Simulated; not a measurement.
Cell of CdSe/HgTe zinc blende (001) superlattice Cd7Hg5Se6Te6 on CdSe, with like interfaces (CdSe held in this type, which need not be the stable form), relaxed at this level with a, b, angles of the cell held:

```yaml
crystal:
  lattice:
    - [4.38166, 0.00000, 0.00000]
    - [0.00000, 4.38166, 0.00000]
    - [0.00000, 0.00000, 40.26695]
  atoms:
    - { symbol: Cd, position: [0.00000, 0.00000, 0.00557] }
    - { symbol: Se, position: [0.50000, 0.00000, 0.04415] }
    - { symbol: Cd, position: [0.50000, 0.50000, 0.08277] }
    - { symbol: Se, position: [0.00000, 0.50000, 0.12115] }
    - { symbol: Cd, position: [0.00000, 0.00000, 0.15968] }
    - { symbol: Se, position: [0.50000, 0.00000, 0.19814] }
    - { symbol: Cd, position: [0.50000, 0.50000, 0.23664] }
    - { symbol: Se, position: [0.00000, 0.50000, 0.27514] }
    - { symbol: Cd, position: [0.00000, 0.00000, 0.31360] }
    - { symbol: Se, position: [0.50000, 0.00000, 0.35213] }
    - { symbol: Cd, position: [0.50000, 0.50000, 0.39051] }
    - { symbol: Se, position: [0.00000, 0.50000, 0.42913] }
    - { symbol: Cd, position: [0.00000, 0.00000, 0.46770] }
    - { symbol: Te, position: [0.50000, 0.00000, 0.51214] }
    - { symbol: Hg, position: [0.50000, 0.50000, 0.55688] }
    - { symbol: Te, position: [0.00000, 0.50000, 0.60184] }
    - { symbol: Hg, position: [0.00000, 0.00000, 0.64669] }
    - { symbol: Te, position: [0.50000, 0.00000, 0.69169] }
    - { symbol: Hg, position: [0.50000, 0.50000, 0.73664] }
    - { symbol: Te, position: [0.00000, 0.50000, 0.78159] }
    - { symbol: Hg, position: [0.00000, 0.00000, 0.82658] }
    - { symbol: Te, position: [0.50000, 0.00000, 0.87144] }
    - { symbol: Hg, position: [0.50000, 0.50000, 0.91640] }
    - { symbol: Te, position: [0.00000, 0.50000, 0.96114] }
```

All values below come from PBE (plane waves to 420 eV, PAW). Spin–orbit coupling is left out. Its k-point mesh 7×7×1, Fermi–Dirac width 0.01 eV.

Problem. Give the plane-averaged electrostatic potential energy of an electron along the normal (the smooth PAW potential), about its mean over the cell.

Solution. 
| z (Å) | V (eV) |
|---|---|
| 0.000 | -0.74 |
| 0.298 | -0.97 |
| 0.746 | -0.12 |
| 1.044 | -0.01 |
| 1.342 | 0.27 |
| 1.641 | 0.46 |
| 2.088 | 0.38 |
| 2.386 | 0.11 |
| 2.684 | 0.05 |
| 2.983 | -0.43 |
| 3.430 | -0.88 |
| 3.728 | -0.33 |
| 4.027 | 0.00 |
| 4.325 | 0.14 |
| 4.772 | 0.49 |
| 5.071 | 0.46 |
| 5.369 | 0.24 |
| 5.667 | 0.03 |
| 6.115 | -0.49 |
| 6.413 | -0.91 |
| 6.711 | -0.57 |
| 7.009 | 0.00 |
| 7.457 | 0.21 |
| 7.755 | 0.45 |
| 8.053 | 0.51 |
| 8.501 | 0.21 |
| 8.799 | 0.04 |
| 9.097 | -0.23 |
| 9.396 | -0.82 |
| 9.843 | -0.49 |
| 10.141 | 0.04 |
| 10.440 | 0.08 |
| 10.738 | 0.38 |
| 11.185 | 0.50 |
| 11.484 | 0.33 |
| 11.782 | 0.03 |
| 12.080 | -0.03 |
| 12.527 | -0.86 |
| 12.826 | -0.73 |
| 13.124 | -0.10 |
| 13.422 | 0.03 |
| 13.870 | 0.40 |
| 14.168 | 0.50 |
| 14.466 | 0.40 |
| 14.765 | 0.10 |
| 15.212 | -0.10 |
| 15.510 | -0.71 |
| 15.809 | -0.89 |
| 16.256 | -0.05 |
| 16.554 | 0.03 |
| 16.852 | 0.29 |
| 17.151 | 0.47 |
| 17.598 | 0.36 |
| 17.896 | 0.07 |
| 18.195 | -0.01 |
| 18.493 | -0.51 |
| 18.940 | -0.93 |
| 19.239 | -0.29 |
| 19.537 | 0.43 |
| 19.835 | 0.28 |
| 20.283 | 1.66 |
| 20.581 | 3.18 |
| 20.879 | 2.28 |
| 21.177 | 0.60 |
| 21.625 | 0.24 |
| 21.923 | -1.42 |
| 22.221 | -2.75 |
| 22.520 | -2.95 |
| 22.967 | -1.17 |
| 23.265 | 0.34 |
| 23.564 | 0.33 |
| 23.862 | 1.47 |
| 24.309 | 3.09 |
| 24.608 | 1.46 |
| 24.906 | 0.31 |
| 25.353 | -0.28 |
| 25.652 | -2.08 |
| 25.950 | -2.98 |
| 26.248 | -2.76 |
| 26.695 | -0.46 |
| 26.994 | 0.40 |
| 27.292 | 0.52 |
| 27.590 | 2.18 |
| 28.038 | 2.63 |
| 28.336 | 0.82 |
| 28.634 | 0.34 |
| 28.933 | -0.05 |
| 29.380 | -2.54 |
| 29.678 | -3.03 |
| 29.977 | -2.42 |
| 30.275 | -0.74 |
| 30.722 | 0.32 |
| 31.020 | 0.99 |
| 31.319 | 2.79 |
| 31.617 | 2.83 |
| 32.064 | 0.43 |
| 32.363 | 0.41 |
| 32.661 | -0.66 |
| 33.108 | -2.84 |
| 33.407 | -2.94 |
| 33.705 | -1.92 |
| 34.003 | -0.11 |
| 34.451 | 0.34 |
| 34.749 | 1.67 |
| 35.047 | 3.15 |
| 35.345 | 2.23 |
| 35.793 | 0.32 |
| 36.091 | 0.27 |
| 36.389 | -1.37 |
| 36.688 | -2.73 |
| 37.135 | -2.66 |
| 37.433 | -1.22 |
| 37.732 | 0.32 |
| 38.030 | 0.37 |
| 38.477 | 2.48 |
| 38.776 | 3.12 |
| 39.074 | 1.45 |
| 39.372 | 0.27 |
| 39.820 | 0.39 |
| 40.118 | -0.38 |
